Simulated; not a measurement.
We consider rock-salt TbN, described by r²SCAN (plane waves, PAW).

Input:

Input:
```yaml
crystal:
  lattice:
    - [0.0, 2.4472907209, 2.4472907209]
    - [2.4472907209, 0.0, 2.4472907209]
    - [2.4472907209, 2.4472907209, 0.0]
  atoms:
    - { symbol: Tb, position: [0.0, 0.0, 0.0], spin: 6.0 }
    - { symbol: N, position: [0.5, 0.5, 0.5], spin: 0.0 }
basis:
  ecutwfc: 560
  ecutrho_ratio: 4
  xc_grid: 3
kpoints:
  mp_grid: { grid: [20, 20, 20] }
hamiltonian:
  xc: r2scan
  dispersion: none
  pseudopotentials: { kind: paw }
scf:
  occupations: { method: fermi_dirac, width: 0.05 }
  convergence: { dr2_threshold: 0.0000000002 }
output:
  forces: true
  stress: true
  eigenvalues: true
magnetization:
  spin_polarized: true
```

The run printed, among other lines:

```
Crystal: 2 atoms, lattice volume = 29.315 Å³
Basis set: ecut = 560 eV, 893 PW (Γ), exchange–correlation on 81×81×81 points (27 copies of the dense FFT grid, shifted against one another)
Bands: 19, of which v1, the nominal top of the filled ones, is band 12 counted from 1 (11 counted from 0)
Symmetry: 48 space group operations
Space group: Fm-3m (ITA 225), of the structure as read, at distance tolerance 3.1e-5 Å
k-points: 256 of 8000
Initial density: superposition of atomic densities (chi_scale 0.1, normalization cell)
Functional: x = r2scan, c = r2scan; τ floored in thin density (d = 2e-4 eV/Å³)
spin=Collinear: Kerker preconditioning applied to the charge; magnetization (m = ρ↑ − ρ↓) channel mixes plain (no charge-response kernel on spin).
SCF 1 converged in 27 iterations: F = -10345.600317 eV  dr2 = 5.30e-11
SCF converged after 27 iterations
Magnetization: 6.0691 μB (15.0345 up, 8.9655 down)
Free energy (F): -10345.600317 eV
Internal energy: -10345.591207 eV  (E = F + TS)
E sigma→0 (E₀):  -10345.595762 eV
Fermi energy:    15.864040 eV
--- Forces (eV/Å), atoms counted from 1 ---
  atom   1  Tb    -0.00000000     0.00000000     0.00000000
  atom   2  N      0.00000000    -0.00000000    -0.00000000
--- Stress (GPa, compression-positive) ---
       -0.001518      -0.000000       0.000000
       -0.000000      -0.001518       0.000000
        0.000000      -0.000000      -0.001518
  P = ⅓ Tr σ = -0.0015 GPa (-0.015 kbar)
```

The PAW data were made under PBE.

The run is spin-polarised with parallel starting moments, which need not be the measured order.

Note: the magnetic order was assumed, not searched for or taken from measurement. Note: the 4f shell is treated without U or exact exchange, so its levels and filling can be wrong.

It cost roughly 2.1 core-minutes of CPU time.

The program is a code for electronic structure.
